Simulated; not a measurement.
Electronic density of states of amorphous Si$_{30}$N$_{40}$, density 3.07 g/cm³, on a 2×2×2 Γ-centred mesh with a Gaussian width of 0.1 eV; energies count from the Fermi level, whose place inside the gap is arbitrary. Cell and mesh are small, so fine structure isn't converged. Method: PBE, scalar-relativistic without spin-orbit coupling (plane waves to 420 eV, PAW). Sampling: a 2×2×2 Γ-centred mesh; Fermi-Dirac width 0.02 eV; no spin polarisation. At PBE the levels at the filled edge of the gap are localised (band-tail or defect states), and the nearest spread-out levels lie 2.9 eV apart at the zone centre.

A CHGNet melt-quench gave the starting glass, which DFT then relaxed. N atoms were pushed apart under 1.9 Å during the dynamics, to hinder bonds among them. The hot cell started wider than the set density and was brought back towards it in steps. It is the lowest in DFT energy of 2 quenches. It is a model cell: composition and starting density were chosen by hand, and all elements were melted together. No dispersion term was used. Its density started from a set value of 3.08 and ended at 3.07 g/cm³. Cooling (nominally 300 K/ps over its main leg) ran many orders faster than in experiment, which tends to leave more defects and strain. Values belong to this one cell and scatter from quench to quench. The volume was free in the relaxation, at fixed shape. Stress components on the final sampling reach 6.1 GPa. On a 2×2×2 Γ-centred mesh force components of up to 0.12 eV/Å stay, since the relaxation ran on the zone centre alone. Cycles of charging lowered its energy after that relaxation.

(E - EF (eV), states/(eV atom)): (-12.00, 0.00); (-11.90, 0.00); (-11.80, 0.00); (-11.70, 0.00); (-11.60, 0.00); (-11.50, 0.00); (-11.40, 0.03); (-11.30, 0.08); (-11.20, 0.10); (-11.10, 0.11); (-11.00, 0.13); (-10.90, 0.16); (-10.80, 0.20); (-10.70, 0.19); (-10.60, 0.18); (-10.50, 0.21); (-10.40, 0.26); (-10.30, 0.23); (-10.20, 0.21); (-10.10, 0.21); (-10.00, 0.25); (-9.90, 0.29); (-9.80, 0.27); (-9.70, 0.26); (-9.60, 0.29); (-9.50, 0.29); (-9.40, 0.26); (-9.30, 0.23); (-9.20, 0.22); (-9.10, 0.24); (-9.00, 0.26); (-8.90, 0.27); (-8.80, 0.24); (-8.70, 0.20); (-8.60, 0.21); (-8.50, 0.24); (-8.40, 0.28); (-8.30, 0.29); (-8.20, 0.29); (-8.10, 0.30); (-8.00, 0.32); (-7.90, 0.32); (-7.80, 0.38); (-7.70, 0.38); (-7.60, 0.33); (-7.50, 0.34); (-7.40, 0.40); (-7.30, 0.39); (-7.20, 0.36); (-7.10, 0.36); (-7.00, 0.40); (-6.90, 0.39); (-6.80, 0.43); (-6.70, 0.41); (-6.60, 0.40); (-6.50, 0.37); (-6.40, 0.40); (-6.30, 0.41); (-6.20, 0.42); (-6.10, 0.47); (-6.00, 0.46); (-5.90, 0.44); (-5.80, 0.46); (-5.70, 0.46); (-5.60, 0.48); (-5.50, 0.49); (-5.40, 0.48); (-5.30, 0.49); (-5.20, 0.50); (-5.10, 0.48); (-5.00, 0.44); (-4.90, 0.46); (-4.80, 0.41); (-4.70, 0.44); (-4.60, 0.47); (-4.50, 0.40); (-4.40, 0.43); (-4.30, 0.43); (-4.20, 0.38); (-4.10, 0.39); (-4.00, 0.37); (-3.90, 0.37); (-3.80, 0.37); (-3.70, 0.37); (-3.60, 0.48); (-3.50, 0.49); (-3.40, 0.43); (-3.30, 0.43); (-3.20, 0.43); (-3.10, 0.42); (-3.00, 0.42); (-2.90, 0.41); (-2.80, 0.37); (-2.70, 0.37); (-2.60, 0.41); (-2.50, 0.43); (-2.40, 0.40); (-2.30, 0.36); (-2.20, 0.33); (-2.10, 0.35); (-2.00, 0.38); (-1.90, 0.38); (-1.80, 0.34); (-1.70, 0.20); (-1.60, 0.14); (-1.50, 0.14); (-1.40, 0.14); (-1.30, 0.08); (-1.20, 0.10); (-1.10, 0.14); (-1.00, 0.05); (-0.90, 0.00); (-0.80, 0.00); (-0.70, 0.00); (-0.60, 0.00); (-0.50, 0.00); (-0.40, 0.00); (-0.30, 0.00); (-0.20, 0.00); (-0.10, 0.00); (0.00, 0.00); (0.10, 0.00); (0.20, 0.00); (0.30, 0.00); (0.40, 0.00); (0.50, 0.00); (0.60, 0.00); (0.70, 0.00); (0.80, 0.00); (0.90, 0.00); (1.00, 0.01); (1.10, 0.02); (1.20, 0.01); (1.30, 0.06); (1.40, 0.11); (1.50, 0.09); (1.60, 0.08); (1.70, 0.08); (1.80, 0.14); (1.90, 0.15); (2.00, 0.12); (2.10, 0.13); (2.20, 0.15); (2.30, 0.23); (2.40, 0.29); (2.50, 0.26); (2.60, 0.25); (2.70, 0.27); (2.80, 0.21); (2.90, 0.20); (3.00, 0.26); (3.10, 0.25); (3.20, 0.21); (3.30, 0.18); (3.40, 0.24); (3.50, 0.26); (3.60, 0.28); (3.70, 0.35); (3.80, 0.35); (3.90, 0.33); (4.00, 0.32); (4.10, 0.37); (4.20, 0.38); (4.30, 0.34)

The level gap on this mesh is 2.16 eV; the broadening fills part of it in the curve.
